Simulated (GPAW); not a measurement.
# A self-consistent single point of AgCl (Fm-3m, 2 atoms in the cell) with GPAW

Level of theory: LDA (Perdew-Wang 92), GPAW PAW datasets LDA (gpaw-data 1.0.1) (plane waves; GPAW 25.7.0).

Input:

```python
from ase import Atoms
from ase.dft.kpoints import monkhorst_pack
from ase.units import GPa
from gpaw import GPAW

atoms = Atoms(['Ag', 'Cl'],
              cell=[[0.000000, 2.756306, 2.756306],
                    [2.756306, 0.000000, 2.756306],
                    [2.756306, 2.756306, 0.000000]],
              scaled_positions=[[0.000000, 0.000000, 0.000000],
                                [0.500000, 0.500000, 0.500000]],
              pbc=True)

calc = GPAW(mode={'name': 'pw', 'ecut': 550},
            xc='LDA',
            kpts=monkhorst_pack((7, 7, 7)) + [0.5 / 7, 0.5 / 7, 0.5 / 7],
            occupations={'name': 'fermi-dirac', 'width': 0.02},
            nbands=-4,
            convergence={'forces': 0.001, 'bands': -2},
            symmetry={'symmorphic': False, 'tolerance': 0.0005},
            maxiter=150,
            txt='-')

atoms.calc = calc

energy = atoms.get_potential_energy()
print('Energy (eV):', round(energy, 6))
forces = atoms.get_forces()
print('Forces (eV/Ang):')
print(forces.round(5))
stress = atoms.get_stress()
print('Stress (GPa, Voigt):', (stress / GPa).round(4))
```

Output, abridged:

```
Input parameters:
  convergence: {bands: -2,
                forces: 0.001}
  kpts: [[-0.35714286 -0.35714286 -0.35714286],
         [-0.35714286 -0.35714286 -0.21428571],
         [-0.35714286 -0.35714286 -0.07142857],
         ...,
         [ 0.5         0.5         0.21428571],
         [ 0.5         0.5         0.35714286],
         [ 0.5         0.5         0.5       ]]
  maxiter: 150
  mode: {ecut: 550,
         name: pw}
  nbands: -4
  occupations: {name: fermi-dirac,
                width: 0.02}
  symmetry: {symmorphic: False,
             tolerance: 0.0005}

species:
  Ag:
    name: Silver
    Z: 47.0
    valence: 17
    core: 30
    charge: 0.0
    file: Ag.LDA.gz

    # Using partial waves for Ag as LCAO basis

  Cl:
    name: Chlorine
    Z: 17.0
    valence: 7
    core: 10
    charge: 0.0
    file: Cl.LDA.gz

    # Using partial waves for Cl as LCAO basis

Reference energy: -156983.661887  # eV

Spin-paired calculation

Convergence criteria:
 Maximum [total energy] change in last 3 cyles: 0.0005 eV / valence electron
 Maximum integral of absolute [dens]ity change: 0.0001 electrons / valence electron
 Maximum integral of absolute [eigenst]ate change: 4e-08 eV^2 / valence electron
 Maximum change in the atomic [forces] across last 2 cycles: 0.001 eV/Ang OR
Maximum error relative to the maximum force is below inf
 Maximum number of scf [iter]ations: 150

Symmetries present (total): 48
Symmetries with fractional translations: 0

  ( 1  0  0) + (   0)  ( 1  0  0) + (   0)  ( 1  0  0) + (   0)
  ( 1  0 -1) + (   0)  ( 1 -1  0) + (   0)  ( 0  1  0) + (   0)
  ( 1 -1  0) + (   0)  ( 1  0 -1) + (   0)  ( 0  0  1) + (   0)

  ( 1  0  0) + (   0)  ( 1  0 -1) + (   0)  ( 1  0 -1) + (   0)
  ( 0  0  1) + (   0)  ( 1  0  0) + (   0)  ( 1 -1  0) + (   0)
  ( 0  1  0) + (   0)  ( 1 -1  0) + (   0)  ( 1  0  0) + (   0)

  ( 1  0 -1) + (   0)  ( 1  0 -1) + (   0)  ( 1 -1  0) + (   0)
  ( 0  1 -1) + (   0)  ( 0  0 -1) + (   0)  ( 1  0  0) + (   0)
  ( 0  0 -1) + (   0)  ( 0  1 -1) + (   0)  ( 1  0 -1) + (   0)

  ( 1 -1  0) + (   0)  ( 1 -1  0) + (   0)  ( 1 -1  0) + (   0)
  ( 1  0 -1) + (   0)  ( 0 -1  1) + (   0)  ( 0 -1  0) + (   0)
  ( 1  0  0) + (   0)  ( 0 -1  0) + (   0)  ( 0 -1  1) + (   0)

  ( 0  1  0) + (   0)  ( 0  1  0) + (   0)  ( 0  1  0) + (   0)
  ( 1  0  0) + (   0)  ( 0  1 -1) + (   0)  ( 0  0  1) + (   0)
  ( 0  0  1) + (   0)  (-1  1  0) + (   0)  ( 1  0  0) + (   0)

  ( 0  1  0) + (   0)  ( 0  1 -1) + (   0)  ( 0  1 -1) + (   0)
  (-1  1  0) + (   0)  ( 1  0 -1) + (   0)  ( 0  1  0) + (   0)
  ( 0  1 -1) + (   0)  ( 0  0 -1) + (   0)  (-1  1  0) + (   0)

  ( 0  1 -1) + (   0)  ( 0  1 -1) + (   0)  ( 0  0  1) + (   0)
  ( 0  0 -1) + (   0)  (-1  1  0) + (   0)  ( 1  0  0) + (   0)
  ( 1  0 -1) + (   0)  ( 0  1  0) + (   0)  ( 0  1  0) + (   0)

  ( 0  0  1) + (   0)  ( 0  0  1) + (   0)  ( 0  0  1) + (   0)
  ( 0  1  0) + (   0)  ( 0 -1  1) + (   0)  (-1  0  1) + (   0)
  ( 1  0  0) + (   0)  (-1  0  1) + (   0)  ( 0 -1  1) + (   0)

  ( 0  0 -1) + (   0)  ( 0  0 -1) + (   0)  ( 0  0 -1) + (   0)
  ( 1  0 -1) + (   0)  ( 0  1 -1) + (   0)  ( 0 -1  0) + (   0)
  ( 0  1 -1) + (   0)  ( 1  0 -1) + (   0)  (-1  0  0) + (   0)

  ( 0  0 -1) + (   0)  ( 0 -1  1) + (   0)  ( 0 -1  1) + (   0)
  (-1  0  0) + (   0)  ( 1 -1  0) + (   0)  ( 0  0  1) + (   0)
  ( 0 -1  0) + (   0)  ( 0 -1  0) + (   0)  (-1  0  1) + (   0)

  ( 0 -1  1) + (   0)  ( 0 -1  1) + (   0)  ( 0 -1  0) + (   0)
  ( 0 -1  0) + (   0)  (-1  0  1) + (   0)  ( 1 -1  0) + (   0)
  ( 1 -1  0) + (   0)  ( 0  0  1) + (   0)  ( 0 -1  1) + (   0)

  ( 0 -1  0) + (   0)  ( 0 -1  0) + (   0)  ( 0 -1  0) + (   0)
  ( 0  0 -1) + (   0)  ( 0 -1  1) + (   0)  (-1  0  0) + (   0)
  (-1  0  0) + (   0)  ( 1 -1  0) + (   0)  ( 0  0 -1) + (   0)

  (-1  1  0) + (   0)  (-1  1  0) + (   0)  (-1  1  0) + (   0)
  ( 0  1  0) + (   0)  ( 0  1 -1) + (   0)  (-1  0  1) + (   0)
  ( 0  1 -1) + (   0)  ( 0  1  0) + (   0)  (-1  0  0) + (   0)

  (-1  1  0) + (   0)  (-1  0  1) + (   0)  (-1  0  1) + (   0)
  (-1  0  0) + (   0)  ( 0  0  1) + (   0)  ( 0 -1  1) + (   0)
  (-1  0  1) + (   0)  ( 0 -1  1) + (   0)  ( 0  0  1) + (   0)

  (-1  0  1) + (   0)  (-1  0  1) + (   0)  (-1  0  0) + (   0)
  (-1  1  0) + (   0)  (-1  0  0) + (   0)  ( 0  0 -1) + (   0)
  (-1  0  0) + (   0)  (-1  1  0) + (   0)  ( 0 -1  0) + (   0)

  (-1  0  0) + (   0)  (-1  0  0) + (   0)  (-1  0  0) + (   0)
  ( 0 -1  0) + (   0)  (-1  1  0) + (   0)  (-1  0  1) + (   0)
  ( 0  0 -1) + (   0)  (-1  0  1) + (   0)  (-1  1  0) + (   0)
Note: your k-points are not as symmetric as your crystal!
343 k-points: 7 x 7 x 7 Monkhorst-Pack grid + [1/14,1/14,1/14]
44 k-points in the irreducible part of the Brillouin zone
       k-points in crystal coordinates                weights
   0:     0.07142857    0.07142857   -0.07142857          6/343
   1:     0.07142857    0.07142857    0.07142857          2/343
   2:     0.21428571   -0.07142857   -0.07142857          6/343
   [... 7 lines left out ...]
          ...
  43:     0.50000000    0.50000000    0.50000000          1/343

Wave functions: Plane wave expansion
  Cutoff energy: 550.000 eV
  Number of coefficients (min, max): 1215, 1244
  Pulay-stress correction: 0.000000 eV/Ang^3 (de/decut=0.000000)

Occupation numbers: Fermi-Dirac:
  width: 0.0200  # eV

Eigensolver

Densities:
  Coarse grid: 24*24*24 grid
  Fine grid: 48*48*48 grid
  Total Charge: 0.000000

Density mixing:
  Method: separate
  Backend: pulay
  Linear mixing parameter: 0.05
  old densities: 5
  Damping of long wavelength oscillations: 50

Hamiltonian:
  XC and Coulomb potentials evaluated on a 48*48*48 grid
  External potential:
    NoExternalPotential

Number of atoms: 2
Number of atomic orbitals: 16
Number of bands in calculation: 16
Number of valence electrons: 24
Bands to converge: 14

Density initialized from atomic densities
  16 bands from LCAO basis set

Atomic positions and initial magnetic moments

Positions:
   0 Ag     0.000000    0.000000    0.000000    ( 0.0000,  0.0000,  0.0000)
   1 Cl     2.756306    2.756306    2.756306    ( 0.0000,  0.0000,  0.0000)

Unit cell:
           periodic     x           y           z      points  spacing
  1. axis:    yes    0.000000    2.756306    2.756306    24     0.1326
  2. axis:    yes    2.756306    0.000000    2.756306    24     0.1326
  3. axis:    yes    2.756306    2.756306    0.000000    24     0.1326

  Lengths:   3.898005   3.898005   3.898005
  Angles:   60.000000  60.000000  60.000000

Effective grid spacing dv^(1/3) = 0.1447

     iter     time        total  log10-change:
                         energy   eigst   dens  force
iter:   1 --:--:--    -6.973500   +0.41
iter:   2 --:--:--    -6.960768   -0.68  -1.61
iter:   3 --:--:--    -6.858039   -1.63  -1.64
iter:   4 --:--:--    -6.857258   -2.73  -1.91
iter:   5 --:--:--    -6.860411c  -2.82  -1.92
iter:   6 --:--:--    -6.852284c  -3.50  -2.53
iter:   7 --:--:--    -6.850003c  -3.63  -2.81
iter:   8 --:--:--    -6.849641c  -3.76  -3.15
iter:   9 --:--:--    -6.849654c  -4.31  -3.35
iter:  10 --:--:--    -6.849546c  -4.79  -3.49
iter:  11 --:--:--    -6.849546c  -5.44  -4.70c
iter:  12 --:--:--    -6.849546c  -5.53  -4.82c
iter:  13 --:--:--    -6.849546c  -5.84  -4.82c
iter:  14 --:--:--    -6.849546c  -6.23  -4.61c
iter:  15 --:--:--    -6.849546c  -6.65  -4.96c
iter:  16 --:--:--    -6.849546c  -7.04  -4.97c
iter:  17 --:--:--    -6.849546c  -7.13  -4.96c
iter:  18 --:--:--    -6.849546c  -7.55c -4.96c
iter:  19 --:--:--    -6.849546c  -8.02c -5.01c -29.56c

Converged after 19 iterations.

Dipole moment: (-0.000000, -0.000000, -0.000000) |e|*Ang

Energy contributions relative to reference atoms: (reference = -156983.661887)

Kinetic:         +5.814219
Potential:       -5.910613
External:        +0.000000
XC:              -6.773227
Entropy (-ST):   -0.000000
Local:           +0.020075
SIC:             +0.000000
--------------------------
Free energy:     -6.849546
Extrapolated:    -6.849546

Showing only first 2 kpts
 Kpt  Band  Eigenvalues  Occupancy
  0    10      2.06723    2.00000
  0    11      2.43234    2.00000
  0    12      5.50028    0.00000
  0    13     13.22908    0.00000

  1    10      1.96742    2.00000
  1    11      1.96742    2.00000
  1    12      4.84956    0.00000
  1    13     13.91455    0.00000

Fermi level: 4.47460

Gap: 0.880 eV
Transition (v -> c):
  (s=0, k=43, n=11, [0.50, 0.50, 0.50]) -> (s=0, k=1, n=12, [0.07, 0.07, 0.07])
Direct/indirect transitions are different
Direct gap: 2.882 eV
Transition at: (s=0, k=1, n=11, [0.07, 0.07, 0.07])
Energy (eV): -6.849546

Forces in eV/Ang:
  0 Ag    0.00000    0.00000   -0.00000
  1 Cl   -0.00000    0.00000    0.00000

Stress tensor:
     0.029976    -0.000000    -0.000000
    -0.000000     0.029976     0.000000
    -0.000000     0.000000     0.029976
Stress (GPa, Voigt): [ 4.8027  4.8027  4.8027  0.     -0.     -0.    ]
```

The run converged in 19 iterations. GPAW prints stress with tension positive.

The starting cell comes from a database of computed structures (which also holds hypothetical and non-ambient phases and stackings), without a prior relaxation at this level. Its lattice was rescaled by a random factor within 2.5 % of one. With a pressure of about -5 GPa the cell is away from its equilibrium volume at this level. Another mesh or the band path of this cell gives a smaller gap, so this value is not converged in the mesh.
